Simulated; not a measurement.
PBE against r2SCAN: Cs2AgBiBr6, uniaxial strain ε_zz = +0.39 %

The parent structure is Cs2AgBiBr6 (space group Fm-3m, No. 225; a = 11.4770 Å). Axes: x, y, z lie along the cube axes.

(Cell as relaxed with PBE.)

Levels (PAW): PBE (420 eV, without spin-orbit coupling); r2SCAN (500 eV, no spin-orbit coupling).

Each level relaxes its own structure.

```
base                      PBE    r2SCAN
-------------------  --------  --------
volume per atom      37.79 Å³  36.49 Å³
lattice parameter a  11.477 Å  11.343 Å
band gap              1.32 eV   1.67 eV
```

It is then changed as follows: the cell is stretched by 0.39 % along z with no lateral relaxation; the atoms relax in the strained cell.

```tsv
quantity	PBE	r2SCAN
valley order (the lowest conduction-band minima on the path, energy above the VBM, named in the base's zone)	L along [1-11] 1.32 eV; a point along [1-10], about 0.4 Å⁻¹ from Γ 1.99 eV	L along [1-11] 1.67 eV; a point along [1-10], about 0.3 Å⁻¹ from Γ 2.34 eV
shift of the gap caused by the change	0.00 eV	0.00 eV
stress (xx, yy, zz, yz, xz, xy; compression positive)	(-0.06, -0.06, -0.12, 0.00, 0.00, 0.00) GPa	(-0.06, -0.06, -0.15, 0.00, 0.00, 0.00) GPa
hole mass	0.21 mₑ along x, 0.74 mₑ along y, 0.89 mₑ along z (at X)	0.20 mₑ along x, 0.70 mₑ along y, 0.83 mₑ along z (at X)
```

Both order the valleys alike; the two agree on the shift of the gap caused by the change. Neither level is exact; r2SCAN is the comparison here, not a measurement.

With Bi present, leaving out spin-orbit coupling can change the band edges. Effective masses come from finite differences of ±0.01 Å⁻¹. Stability against distortions was not tested.
